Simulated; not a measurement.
Band offset of MgSe/CdS (110) on CdS by the potential line-up, from a (110) superlattice of 10 layers of MgSe and 10 of CdS (both in the zinc blende type), in-plane lattice that of CdS; the cell holds Mg10Se10Cd10S10 (MgSe and CdS held in this type, which need not be the stable form). Offsets are the edge of CdS less that of MgSe.

Levels used, each named beside its values: PBE (plane waves to 420 eV, PAW); HSE06 (plane waves to 420 eV, PAW). Geometries and values that name no level are of the first. Scalar-relativistic, without spin–orbit coupling; PBE gaps are too small against experiment. Its k-point mesh 6×4×1, Fermi–Dirac width 0.01 eV. HSE06 ran on meshes of its own (5×4×5); its edges and gaps are taken over the mesh and over extra points off it, mostly where PBE has its edges.

```tsv
quantity (eV)	MgSe	CdS
valence edge over the bulk's mean potential (HSE06)	-0.277	0.264
conduction edge over the same (HSE06)	3.224	2.308
```

In the superlattice the mean electrostatic potential energy in CdS lies -0.275 eV against that in MgSe (PBE).

Question: Work out the offsets and the type of alignment.

Answer: Valence: 0.264 − (-0.277) + (-0.275) = +0.266 eV. Conduction: 2.308 − (3.224) + (-0.275) = -1.191 eV. The junction is type I (straddling).
